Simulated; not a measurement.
The reference is La₂O₃ (space group P-3m1, No. 164; a = 3.9065 Å, c = 6.0394 Å).

Perturbation: Se takes the place of O on all its sites; the structure is relaxed again.

Levels (PAW, earlier PAW set): PBEsol (420 eV, without spin-orbit coupling); r2SCAN (500 eV, no spin-orbit coupling); HSE06 (420 eV, spin-orbit coupling left out); PBEsol+SOC (600 eV, noncollinear with spin-orbit coupling).

One geometry, relaxed with PBEsol, under each level:

The valence-band top lists the three highest levels at Γ (Kramers pairs under SOC), from the VBM.

```json
[
 {"level": "PBEsol", "band gap": "1.68 eV", "lowest conduction level above the VBM at special points": "Γ 1.68 eV; M 1.76 eV; K 1.93 eV; A 2.12 eV", "valence-band top at Γ": "0.00, -0.61, -0.61 eV", "hole mass": "0.26 mₑ along c, 0.42 mₑ across (at Γ)", "pressure": "0.01 GPa"},
 {"level": "r2SCAN", "band gap": "___", "lowest conduction level above the VBM at special points": "___", "valence-band top at Γ": "–", "hole mass": "–", "pressure": "___"},
 {"level": "HSE06", "band gap": "2.42 eV", "lowest conduction level above the VBM at special points": "Γ 2.42 eV; M 2.57 eV; K 2.70 eV", "valence-band top at Γ": "–", "hole mass": "–", "pressure": "–"},
 {"level": "PBEsol+SOC", "band gap": "1.63 eV", "lowest conduction level above the VBM at special points": "Γ 1.63 eV; M 1.73 eV; K 1.89 eV; A 2.07 eV", "valence-band top at Γ": "0.00, -0.52, -0.83 eV", "hole mass": "0.27 mₑ along c, 0.41 mₑ across (at Γ)", "pressure": "–"}
]
```

Task: Give the withheld r2SCAN results.

Result: 
- r2SCAN, band gap: 2.11 eV
- r2SCAN, lowest conduction level above the VBM at special points: Γ 2.11 eV; M 2.21 eV; K 2.30 eV; A 2.54 eV
- r2SCAN, pressure: 2.86 GPa

Single points use the geometry relaxed with PBEsol. Their cutoffs differ, which shifts pressures a little. Differences between runs with and without spin-orbit coupling are approximate. Masses are band curvatures over ±0.01 Å⁻¹ around the edge. Stability against distortions was not tested. As relaxed here, La2Se3 is a hypothetical phase, not in the database extracts checked.
